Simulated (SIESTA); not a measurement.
SIESTA run on Ni₃Fe (P1, 4 atoms in the cell): self-consistent single point.

Level of theory: GGA PBE, numerical atomic orbitals TZP, PseudoDojo PBE standard norm-conserving potentials (rewritten from UPF to PSML) run with SIESTA 5.4.2.

The change in words: atoms moved at random. Reference geometry:
```
CELL_PARAMETERS angstrom
      3.60325     0.00000     0.00000
      0.00000     3.60325     0.00000
      0.00000     0.00000     3.60325
ATOMIC_POSITIONS crystal
  Fe 0.00000 0.00000 0.00000
  Ni 0.00000 0.50000 0.50000
  Ni 0.50000 0.00000 0.50000
  Ni 0.50000 0.50000 0.00000
```
Moments meant for the start (each program seeds them in its own way; μB, in the order of the atoms Fe Ni Ni Ni): 3.0 0.5 0.5 0.5.

Reference input (self-consistent single point, DFT, GGA PBE, numerical atomic orbitals TZP, PseudoDojo PBE standard norm-conserving potentials (rewritten from UPF to PSML)): XC.functional = GGA; XC.authors = PBE; potentials = PseudoDojo PBE standard; PAO.BasisSize = TZP; PAO.EnergyShift = 0.01 Ry; MeshCutoff = 400 Ry; kgrid.MonkhorstPack = 7 7 7; OccupationFunction = FD; ElectronicTemperature = 100 meV; Spin = polarized; DM.InitSpin = [1 +3.00, 2 +0.50, 3 +0.50, 4 +0.50]; MaxSCFIterations = 150. This run's input differs from it in these lines:

```diff
@@ -18,6 +18,6 @@
 %block AtomicCoordinatesAndAtomicSpecies
-     0.000000000    0.000000000    0.000000000  1
-     0.000000000    1.801625000    1.801625000  2
-     1.801625000    0.000000000    1.801625000  2
-     1.801625000    1.801625000    0.000000000  2
+     0.075653837   -0.067737497   -0.027089234  1
+    -0.016675841    1.811072721    1.860008460  2
+     1.775663584    0.087321160    1.770002878  2
+     1.768608420    1.772593615    0.000331499  2
 %endblock AtomicCoordinatesAndAtomicSpecies
```

The program printed (abridged):

```
        iscf     Eharris(eV)        E_KS(eV)     FreeEng(eV)     dDmax    Ef(eV) dHmax(eV)
   scf:    1   -17056.781707   -17087.116431   -17087.256286  2.161940 -1.165096 15.946982
     spin moment: {S} , |S| = {        0.0        0.0    5.00336 }     5.00336
   scf:    2   -17101.326978   -17096.556111   -17096.672048  0.316873 -2.114800 13.677245
     spin moment: {S} , |S| = {        0.0        0.0    4.89319 }     4.89319
   scf:    3   -17103.374730   -17101.109657   -17101.234285  0.230235 -2.726004  6.632892
     spin moment: {S} , |S| = {        0.0        0.0    4.94015 }     4.94015
   [... lines left out ...]
     spin moment: {S} , |S| = {        0.0        0.0    4.97864 }     4.97864
   scf:   17   -17103.760766   -17103.760773   -17103.863424  0.000024 -3.628246  0.001381
     spin moment: {S} , |S| = {        0.0        0.0    4.97859 }     4.97859
   scf:   18   -17103.760758   -17103.760765   -17103.863424  0.000023 -3.628282  0.001093
     spin moment: {S} , |S| = {        0.0        0.0    4.97853 }     4.97853
   scf:   19   -17103.760753   -17103.760759   -17103.863424  0.000021 -3.628316  0.000840
     spin moment: {S} , |S| = {        0.0        0.0    4.97848 }     4.97848
SCF Convergence by DM+H criterion
max |DM_out - DM_in|         :     0.0000214936
max |H_out - H_in|      (eV) :     0.0008402423
SCF cycle converged after 19 iterations

Using DM_out to compute the final energy and forces

siesta: E_KS(eV) =           -17103.7608

siesta: E_KS - E_eggbox =    -17103.7608

siesta: Atomic forces (eV/Ang):
     1   -0.617302    0.409136    0.252286
     2   -0.024881    0.017365   -0.466678
     3    0.307951   -0.726564    0.176309
     4    0.338206    0.312037    0.061564
   Tot    0.003973    0.011975    0.023481
   Max    0.726564
   Res    0.376405    sqrt( Sum f_i^2 / 3N )
   Max    0.726564    constrained

Stress tensor Voigt[x,y,z,yz,xz,xy] (kbar):       97.54       90.36       90.70        1.04       -2.18        0.97
(Free)E + p*V (eV/cell)   -17106.5750
   [... lines left out ...]
siesta: FreeEng =    -17103.863424
siesta: Cell volume =         46.782474 Ang**3
siesta:         -92.86517182       -104.21020243  kBar
   [... lines left out ...]

             -0.079  -0.072  -0.079  -0.070   0.032   0.042   0.013   0.046

              0.014

mulliken: Qtot =       32.511

Mulliken Atomic Populations:
Atom #   charge [q] valence [e]      Sz [e]  Species
     1    -0.043696   16.043696    3.193637  Fe
     2     0.014919   17.985081    0.595707  Ni
     3     0.008863   17.991137    0.592794  Ni
     4     0.019913   17.980087    0.596345  Ni
 Total    -0.000000                4.978482
```

The run converged in 19 iterations. Against the reference run the free energy rises by 26.8 meV/atom, the pressure goes from -10.07 to -9.29 GPa, the largest force goes from 0.000 to 0.809 eV/Å and the size of the net moment moves little (1.25 to 1.24 μB/atom).

The starting cell has typed, rounded lattice constants, without a prior relaxation at this level. Its lattice was rescaled by a random factor within 2.5 % of one. For this run, on top of that: atoms moved at random. The magnetic order is the one reached from the typed start; others were not searched systematically. Values carry the incompleteness of an atom-centred basis. With a pressure of about -9 GPa the cell is away from its equilibrium volume at this level.

Cost on one core of a shared machine: roughly 3 min.
